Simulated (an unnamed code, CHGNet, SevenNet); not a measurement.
# HfSiO4 (I4₁/amd, No. 141, 12 atoms in the cell; start COD 9000852): properties by level of theory

```json
[
 {"level (code)": "CHGNet-r²SCAN", "lattice constant a (Å)": "6.539", "c axis length (Å)": "5.971"},
 {"level (code)": "SevenNet-0", "lattice constant a (Å)": "6.628", "c axis length (Å)": "6.000"},
 {"level (code)": "LDA (unnamed code)", "lattice constant a (Å)": "6.523", "c axis length (Å)": "5.922"},
 {"level (code)": "PBEsol (unnamed code)", "lattice constant a (Å)": "6.583", "c axis length (Å)": "5.966"},
 {"level (code)": "PBE-D3(BJ) (unnamed code)", "lattice constant a (Å)": "6.607", "c axis length (Å)": "5.996"}
]
```

Caveats: the relaxation could not lower the start's symmetry, so the cell can be a saddle point above a distorted one (CHGNet-r²SCAN, SevenNet-0, PBE-D3(BJ)). The unnamed code's density-functional and Hartree–Fock values are scalar-relativistic unless marked +SOC, with PAW data made under PBE.

Computed values are for the static lattice.

The unnamed code is a first-principles code.
